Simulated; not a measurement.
**Worked sum: energy of one form of AlN over another**

This concerns the energy of one form of AlN over another. The value is E(A) − E(B), in meV per atom.

A: AlN (rock salt, Fm-3m), 2 atoms in the cell; this is a cell whose start was taken from, or built on, an entry of a structure database, and that this text hasn't matched to a measured one.
```xyz
2
Lattice="0.0000 2.0349 2.0349 2.0349 0.0000 2.0349 2.0349 2.0349 0.0000" Properties=species:S:1:pos:R:3 pbc="T T T"
Al     2.0349     2.0349     2.0349
N      0.0000     0.0000     0.0000
```

B: AlN (wurtzite, P6₃mc), 4 atoms in the cell. Conventional cell: a = b = 3.130 Å, c = 5.017 Å, α = β = 90.00°, γ = 120.00°.

The program with PAW potentials; structures come from PBE relaxations, nuclei static, no net charge. The program runs with its PAW set soft_1. Other levels take these structures. The lattices are those relaxed with PBE, so at other levels the solids can be strained, which adds to the spread. A dispersion term (D3(BJ), or D4 for r2SCAN) was computed beside these levels and is taken off wherever the name lacks it. No phonons were computed, so the higher form may be unstable once its symmetry is let go.

Total energies of the cells in eV, at zero smearing width. They compare only within one column; the weights balance every element.

| cell | atoms | weight | r2SCAN | PBE+D3(BJ) |
|---|---|---|---|---|
| A: AlN (rock salt) | 2 | +2 | -928.14808 | -924.58652 |
| B: AlN (wurtzite) | 4 | −1 | -1856.95859 | -1849.57304 |

r2SCAN: 2 × (-928.14808) − (-1856.95859) = 0.662 eV; dividing by 4 atoms gives 166 meV/atom.

PBE+D3(BJ): 2 × (-924.58652) − (-1849.57304) = 0.400 eV; dividing by 4 atoms gives 100 meV/atom.

What follows from the r2SCAN value: Against the thermal energy at 300 K, k_BT = 25.9 meV, the difference of 165.6 meV per atom is 6.4 k_BT. To turn the order at 1000 K, where k_BT = 86.2 meV, the higher one would need 1.9 k_B per atom more entropy.
